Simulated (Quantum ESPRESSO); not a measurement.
**Input and output of a self-consistent single point for a (111) slab of WC (cut from a parent of space group no. 187; 14 atoms in the cell) (Quantum ESPRESSO)**

Method: PBE, SSSP 1.1.2 efficiency (PBE) pseudopotentials (plane waves; Quantum ESPRESSO).

Input as run:

```fortran
&control
 calculation = 'scf'
 prefix = 'wc'
 outdir = './out'
 pseudo_dir = './'
 tprnfor = .true.
 tstress = .true.
/
&system
 ibrav = 0
 nat = 14
 ntyp = 2
 ecutwfc = 45
 ecutrho = 360
 occupations = 'smearing'
 smearing = 'fermi-dirac'
 degauss = 0.0073499
/
&electrons
 conv_thr = 1.0d-10
 mixing_beta = 0.2
 mixing_mode = 'local-TF'
/
ATOMIC_SPECIES
W    183.8400  W_pbe_v1.2.uspp.F.UPF
C     12.0110  C.pbe-n-kjpaw_psl.1.0.0.UPF
CELL_PARAMETERS angstrom
   4.11119800     0.00000000     0.00000000
   0.94515900     4.00107900     0.00000000
   0.00000000     0.00000000    20.43180000
ATOMIC_POSITIONS crystal
W     0.45408400    0.14983900    0.32540500
W     0.84972600    0.54548000    0.38889400
W     0.24536700    0.94112200    0.45238300
W     0.64100900    0.33676400    0.51587200
W     0.03665100    0.73240500    0.57936200
W     0.43229200    0.12804700    0.64285100
W     0.82793400    0.52368800    0.70634000
C     0.92293000    0.28535100    0.29366000
C     0.31857200    0.68099300    0.35714900
C     0.71421300    0.07663400    0.42063800
C     0.10985500    0.47227600    0.48412800
C     0.50549600    0.86791800    0.54761700
C     0.90113800    0.26355900    0.61110600
C     0.29678000    0.65920100    0.67459500
K_POINTS automatic
5 5 1  0 0 0
```

Output (repeated stretches shortened):

```
     file C.pbe-n-kjpaw_psl.1.0.0.UPF: wavefunction(s)  2S 2P renormalized
     G-vector sticks info
     --------------------
     sticks:   dense  smooth     PW     G-vecs:    dense   smooth      PW
     Sum        1689     843    241               261645    92567   14385

     bravais-lattice index     =            0
     lattice parameter (alat)  =       7.7690  a.u.
     unit-cell volume          =    2268.0298 (a.u.)^3
     number of atoms/cell      =           14
     number of atomic types    =            2
     number of electrons       =       126.00
     number of Kohn-Sham states=           76
     kinetic-energy cutoff     =      45.0000  Ry
     charge density cutoff     =     360.0000  Ry
     scf convergence threshold =      1.0E-10
     mixing beta               =       0.2000
     number of iterations used =            8  local-TF  mixing
     Exchange-correlation= SLA  PW   PBX  PBC
                           (   1   4   3   4   0   0   0)

     crystal axes: (cart. coord. in units of alat)
               a(1) = (   1.000000   0.000000   0.000000 )
               a(2) = (   0.229899   0.973215   0.000000 )
               a(3) = (   0.000000   0.000000   4.969792 )

     reciprocal axes: (cart. coord. in units 2 pi/alat)
               b(1) = (  1.000000 -0.236226  0.000000 )
               b(2) = (  0.000000  1.027522  0.000000 )
               b(3) = (  0.000000  0.000000  0.201216 )

     ./W_pbe_v1.2.uspp.F.UPF
     Pseudo is Ultrasoft + core correction, Zval = 14.0
     Using radial grid of  923 points,  8 beta functions with:
     Q(r) pseudized with  6 coefficients,  rinner =    1.350   1.350   1.350
                                                       1.350   1.350   1.350
                                                       1.350

     ./C.pbe-n-kjpaw_psl.1.0.0.UPF
     Pseudo is Projector augmented-wave + core cor, Zval =  4.0
     Shape of augmentation charge: PSQ
   [... lines left out ...]
        k(    2) = (   0.0000000   0.2055045   0.0000000), wk =   0.1600000
        k(    3) = (   0.0000000   0.4110089   0.0000000), wk =   0.1600000
        k(    4) = (   0.2000000  -0.0472452   0.0000000), wk =   0.1600000
        k(    5) = (   0.2000000   0.1582593   0.0000000), wk =   0.1600000
        k(    6) = (   0.2000000   0.3637637   0.0000000), wk =   0.1600000
        k(    7) = (   0.2000000  -0.4582541   0.0000000), wk =   0.1600000
        k(    8) = (   0.2000000  -0.2527497   0.0000000), wk =   0.1600000
        k(    9) = (   0.4000000  -0.0944904   0.0000000), wk =   0.1600000
        k(   10) = (   0.4000000   0.1110141   0.0000000), wk =   0.1600000
        k(   11) = (   0.4000000   0.3165185   0.0000000), wk =   0.1600000
        k(   12) = (   0.4000000  -0.5054993   0.0000000), wk =   0.1600000
        k(   13) = (   0.4000000  -0.2999949   0.0000000), wk =   0.1600000

     Dense  grid:   261645 G-vectors     FFT dimensions: (  48,  48, 240)

     Smooth grid:    92567 G-vectors     FFT dimensions: (  36,  36, 180)

     Initial potential from superposition of free atoms

     starting charge     125.2973, renormalised to     126.0000

     negative rho (up, down):  4.411E-01 0.000E+00
     Self-consistent Calculation

     iteration #  1     ecut=    45.00 Ry     beta= 0.20
     Davidson diagonalization with overlap
     ethr =  1.00E-02,  avg # of iterations =  2.0

     negative rho (up, down):  4.388E-01 0.000E+00

     total energy              =   -1243.02132870 Ry
     estimated scf accuracy    <       5.82892491 Ry

     iteration #  2     ecut=    45.00 Ry     beta= 0.20
     Davidson diagonalization with overlap
     ethr =  4.63E-03,  avg # of iterations =  1.0

     negative rho (up, down):  4.375E-01 0.000E+00

     total energy              =   -1242.10419581 Ry
     estimated scf accuracy    <       3.66443568 Ry

     iteration #  3     ecut=    45.00 Ry     beta= 0.20
     Davidson diagonalization with overlap
     ethr =  2.91E-03,  avg # of iterations =  2.0

     negative rho (up, down):  4.517E-01 0.000E+00

     total energy              =   -1242.56674950 Ry
     estimated scf accuracy    <       0.89088593 Ry

   [... 28 blocks of this kind left out ...]

     iteration # 32     ecut=    45.00 Ry     beta= 0.20
     Davidson diagonalization with overlap
     ethr =  1.57E-13,  avg # of iterations =  3.8

     negative rho (up, down):  4.707E-01 0.000E+00

     total energy              =   -1242.52486293 Ry
     estimated scf accuracy    <          1.6E-10 Ry

     iteration # 33     ecut=    45.00 Ry     beta= 0.20
     Davidson diagonalization with overlap
     ethr =  1.23E-13,  avg # of iterations =  2.3

     negative rho (up, down):  4.707E-01 0.000E+00
     End of self-consistent calculation

          k = 0.0000 0.0000 0.0000 ( 11549 PWs)   bands (ev):

   -67.9090 -67.8755 -67.6522 -67.5701 -67.5619 -67.5277 -67.5014 -32.3325
   -32.2214 -32.2153 -32.1376 -32.1032 -32.0570 -31.9859 -31.9812 -31.9696
   -31.9350 -31.8710 -31.8554 -31.7938 -31.7577 -31.7025 -31.6766 -31.6696
   -31.6337 -31.6088 -31.5651 -31.5293  -7.4203  -6.2830  -4.9373  -4.5789
    -4.2314  -4.1568  -2.9580   0.2300   0.3724   0.6439   1.1283   1.2490
     1.3660   1.7399   2.0874   2.1019   2.2948   2.5671   2.7621   3.0401
     3.0461   3.3153   3.5045   3.7250   3.7917   4.0265   4.6600   4.9640
     5.0276   5.3104   5.4704   5.5375   5.9061   6.2861   6.5474   6.9811
     7.2581   8.0544   8.4120   8.4278   8.7993   9.1074   9.4514   9.4937
    10.0439  10.3613  10.4158  10.6223

          k = 0.0000 0.2055 0.0000 ( 11577 PWs)   bands (ev):

   -67.9086 -67.8751 -67.6492 -67.5724 -67.5582 -67.5291 -67.5050 -32.3439
   -32.2462 -32.2031 -32.1172 -32.1022 -32.0543 -32.0464 -32.0096 -31.9841
   -31.9211 -31.8784 -31.8134 -31.7825 -31.7608 -31.7012 -31.6811 -31.6499
   -31.6341 -31.5804 -31.5732 -31.5497  -7.0249  -5.9654  -4.7846  -4.5475
    -4.2758  -4.1256  -3.0758   0.2360   0.2674   0.4372   0.8337   1.0802
     1.3245   1.7987   2.0989   2.2939   2.5174   2.6715   2.8180   2.9680
     3.1815   3.4540   3.6132   3.7659   4.0478   4.1780   4.6312   4.8138
     4.9522   5.2772   5.3305   5.5026   5.5693   6.2919   6.5547   6.9382
     7.0061   7.8331   8.0881   8.2176   8.6969   8.8817   9.3464   9.8136
     9.8516  10.1342  10.3173  10.5335

   [... 11 blocks of this kind left out ...]

     the Fermi energy is     6.6131 ev

!    total energy              =   -1242.52486293 Ry
     estimated scf accuracy    <          9.4E-12 Ry
     smearing contrib. (-TS)   =      -0.01677863 Ry
     internal energy E=F+TS    =   -1242.50808431 Ry

     The total energy is F=E-TS. E is the sum of the following terms:
     one-electron contribution =   -6801.14847601 Ry
     hartree contribution      =    3417.46322937 Ry
     xc contribution           =    -320.00048260 Ry
   [... lines left out ...]
     atom    3 type  1   force =    -0.00089769   -0.00569835   -0.01507771
     atom    4 type  1   force =    -0.00657056   -0.00187767   -0.00235085
     atom    5 type  1   force =     0.01301790   -0.01139608    0.02597524
     atom    6 type  1   force =    -0.00378245   -0.00488926    0.01981063
     atom    7 type  1   force =    -0.00653747    0.02054721   -0.11713882
     atom    8 type  2   force =    -0.00316171   -0.04392228    0.07122136
     atom    9 type  2   force =     0.03885336   -0.00406500    0.03169157
     atom   10 type  2   force =    -0.00980604    0.00955619   -0.01065291
     atom   11 type  2   force =     0.00631035    0.00519489    0.00482018
     atom   12 type  2   force =    -0.00443251    0.00836639    0.00533817
     atom   13 type  2   force =    -0.00028561    0.00900173    0.04334892
     atom   14 type  2   force =     0.00651596   -0.02414882    0.01919126

     Total force =     0.192748     Total SCF correction =     0.000007

     negative rho (up, down):  4.707E-01 0.000E+00
          total   stress  (Ry/bohr**3)                   (kbar)     P=      -83.36
  -0.00075089  -0.00008706   0.00001084         -110.46      -12.81        1.59
  -0.00008706  -0.00059030  -0.00000071          -12.81      -86.84       -0.10
   0.00001084  -0.00000071  -0.00035889            1.59       -0.10      -52.79

   JOB DONE.
```

The run converged in 33 iterations.

The starting cell comes from a database of computed structures (which also holds hypothetical and non-ambient phases and stackings), without a prior relaxation at this level. The slab is cut from that crystal, and its faces are unrelaxed. Its lattice was rescaled in the plane by a random factor within 2.5 % of one. Spin polarisation is off. The two faces of this cut differ, and no dipole correction was used. Forces in this geometry exceed 1 eV/Å.

Cost on one core of a shared machine: roughly 8 min.
